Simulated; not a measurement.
System: NiAs-type NiAs. Method: PBE-D4 (plane waves, PAW).

Numerical settings: plane-wave cutoff 520 eV, 18×18×12 k mesh (along the axes of the cell as run), Fermi–Dirac smearing 0.05 eV, no spin polarisation, scalar-relativistic PAW data made under PBE.

Energies at three volumes about the minimum:

```
V (Å³/atom)  E − E_lowest (meV/atom)
-----------  -----------------------
13.749                          2.64
14.030                          0.00
14.310                          2.43
```

Fit a parabola by hand: where is the minimum, and what is the bulk modulus?

Slopes: (0.00 − 2.64)/(14.030 − 13.749) = -9.395 and (2.43 − 0.00)/(14.310 − 14.030) = 8.679 meV/Å³. Curvature E″ = 2 × (8.679 − (-9.395))/(14.310 − 13.749) = 64.435 meV/Å⁶. From the middle of the first interval, the slope vanishes at V0 = 13.8895 − (-9.395)/64.435 = 14.035 Å³/atom. B = V0 E″ = 14.035 × 64.435 meV/Å³ × 0.1602 GPa per meV/Å³ = 145 GPa. The full Birch–Murnaghan fit to all volumes gives V0 = 14.030 Å³/atom and B0 = 145 GPa.

Shape and atoms are relaxed at each volume.

Note: the bulk modulus comes from volumes at which shape and atoms were relaxed.
